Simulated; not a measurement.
**InSb (model structure, started from the beta GaS type, P6₃/mmc, No. 194, 8 atoms in the cell): properties by level of theory**

```csv
level (code),equilibrium lattice constant a (Å),c axis length (Å),formation enthalpy (eV/atom)
PBE,4.879,13.948,0.123
PBEsol,4.437,15.488,0.179
PBE-D3(BJ),4.801,13.761,0.201
```

The program's density-functional and Hartree–Fock values are scalar-relativistic unless marked +SOC, with PAW data made under PBE.

Computed values are for the static lattice. Each level relaxed the cell on its own, and they ended in differently shaped structures: wide, flatter In–Sb layers with PBE and PBE-D3(BJ), narrower and more strongly puckered ones with PBEsol. The differences between PBEsol and the other two rows are thus not those of one structure under different functionals.

A model structure was made by putting elements into a prototype or built by hand; it is no filed structure, need not be a known phase, and can be a saddle point held by its symmetry.

The program is a first-principles code.
